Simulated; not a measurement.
# ZrN, pressure series

Start from ZrN in the rock salt structure (space group Fm-3m, No. 225; a = 4.586 Å).

Cell and atoms are relaxed at each pressure.

Level of theory: r2SCAN (PAW, no spin-orbit coupling).

| pressure (GPa) | volume per atom (Å³/atom) |
|---|---|
| -2 | 12.151 |
| -1 | 12.104 |
| 0 | 12.057 |
| 3 | 11.923 |
| 7 | ? |
| 15 | 11.455 |
| 50 | 10.468 |
| 75 | 9.961 |
| 100 | 9.549 |

Task: Fit the third-order Birch–Murnaghan form P(V) = (3B₀/2)[(V₀/V)^(7/3) − (V₀/V)^(5/3)]·[1 + (3/4)(B₀′ − 4)((V₀/V)^(2/3) − 1)] (squares taken in P) to the rows shown and predict the withheld row.

Result: Least squares on the printed values gives V₀ = 12.057 Å³/atom, B₀ = 264 GPa, B₀′ = 4.2; this predicts 11.757 Å³/atom, and the run gives 11.756 Å³/atom, in agreement.

Load acts through the strain it causes; cell and atoms are relaxed under it. Whether these cells are dynamically stable was not tested. No other phases were tried under pressure. The final runs are not spin-polarised. An odd electron count without spin: ZrN.
